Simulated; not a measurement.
Starting geometry of a relaxation of a model of amorphous Si24O51La2, as a machine-learned potential (CHGNet) left it. It is a model cell: composition and starting density were chosen by hand, and all elements were melted together.

```xyz
77
Lattice="10.5372 0.0000 0.0000 0.0000 10.5372 0.0000 0.0000 0.0000 10.5372" Properties=species:S:1:pos:R:3 pbc="T T T"
Si     8.5756    10.3349     1.7576
Si     9.1570     2.9045     1.8585
Si     9.1251     1.3853     6.5084
Si     1.9792     6.3905     2.5394
Si     2.7016     7.3054     7.0956
Si     1.6287     3.7880     1.2262
Si     8.1225     3.6008     4.7763
Si     5.4861     8.6120     6.9571
Si     5.5484    10.0049     1.7541
Si     7.4135     5.7336     1.3599
Si     3.4256     8.3260     1.0989
Si     7.0257     0.1299     8.3096
Si     9.8520    10.2285     8.5008
Si     7.8643     4.3749     9.8304
Si     3.5097     4.1186     6.6864
Si     4.6750    10.3671     4.6703
Si     9.8665     9.7474     4.4069
Si    10.3703     7.7910     6.4965
Si     2.2570     8.8802     3.7736
Si     1.2977     8.3375     9.5739
Si     9.9826     7.6494     1.1682
Si     5.0554     2.9198     4.2753
Si     4.2598     2.3685     1.3501
Si     5.4262     2.7317     8.9750
O      3.9286     8.3164     7.3723
O      4.7645     2.9547    10.4505
O      2.0665     3.4797     6.9254
O      1.8167     7.2118     8.4968
O      8.8999     3.0985     3.4179
O      0.5389     7.1362     2.2391
O      8.0801     4.0315     1.0792
O      6.6227     2.9543     4.7002
O      3.2157     9.6653     4.8071
O      6.1458     7.3618     6.2044
O      6.4206     5.9270     2.5577
O      9.8411     0.5179     5.3291
O      0.6529     9.8212     9.3258
O      0.7930     9.5936     3.7616
O      5.5220     9.7643     3.3811
O      0.1120     3.1980     1.4172
O      9.7533     8.9676     7.4651
O      1.8418     4.7893     2.5546
O      2.3977     7.2308     3.8954
O      5.8122     1.1388     8.7709
O      9.6383     9.2507     1.1527
O      8.3896    10.4183     9.2538
O      6.3518     9.1809     8.2242
O      2.6447     2.5092     1.4415
O      9.3120     4.4127     9.2619
O     10.0787     6.3119     6.9320
O      5.0001     8.6707     0.9887
O      4.4851     1.4194     4.5796
O      3.1195     6.7644     1.4153
O      4.5925     3.4979     7.8039
O      1.7585     4.5133    10.3542
O      3.2548     5.7971     6.8231
O      0.1202     7.3954    10.2453
O      2.6688     8.7761    10.2963
O      7.0240     5.7216    10.3081
O      8.6599     6.7837     1.5452
O      4.9144     3.1391     2.6488
O      2.8071     9.2570     2.2812
O      4.7100     0.7961     1.3812
O      8.8640     1.3611     1.4268
O      6.9187     3.3832     9.0337
O      8.6335     9.9658     3.3586
O      7.6754     0.7392     6.9179
O      9.5546     8.2627     5.0833
O     10.1328     1.1464     7.7866
O      8.1241     5.1889     4.8690
O      5.5049     9.9307     5.9700
O      8.9395     2.9186     6.0379
O      7.0799    10.0505     1.2516
O      4.2000     3.9556     5.1970
O      1.4802     7.9927     6.1846
La     0.7361     4.7601     8.2961
La     7.3130     7.1109     4.3877
```

These are PBE, scalar-relativistic without spin-orbit coupling (plane waves to 420 eV, PAW) values and carry that method's errors. Sampling: the zone centre alone; Fermi-Dirac width 0.02 eV; no spin polarisation. The cell may change its shape at fixed volume.

Cut-offs for bonds: Si-Si 2.60 Å, Si-O 1.98 Å, Si-La 3.20 Å, O-O 1.58 Å, O-La 3.00 Å, La-La 3.96 Å. Two cations that share two anions don't count as bonded, nor two that share one unless they lie closer than Si-Si 2.38 Å, Si-La 3.11 Å, La-La 3.85 Å.

**Question.** What does the relaxation do?

**Answer.** The energy falls by 24 meV/atom in 23 steps, and the largest force component goes from 0.46 to 0.012 eV/Å. Self-consistency was reached. Stress components of up to 1.6 GPa stay. Mean coordination at one set of cut-offs (metal atoms count anions alone where O, N, F or Cl are present): Si 4.00 to 4.00, O 2.06 to 2.12, La 4.50 to 6.00.

**Question.** Which 6 atoms move most, and how (Å, apart from the cell's own change and a common shift)?

**Answer.** 
| atom | dx | dy | dz |
|---|---|---|---|
| O32 | -0.33 | 0.83 | -0.02 |
| O40 | -0.11 | 0.08 | 0.83 |
| O52 | 0.81 | -0.07 | -0.16 |
| O29 | -0.63 | -0.40 | -0.02 |
| O55 | -0.55 | 0.00 | 0.48 |
| O74 | -0.38 | -0.53 | 0.21 |
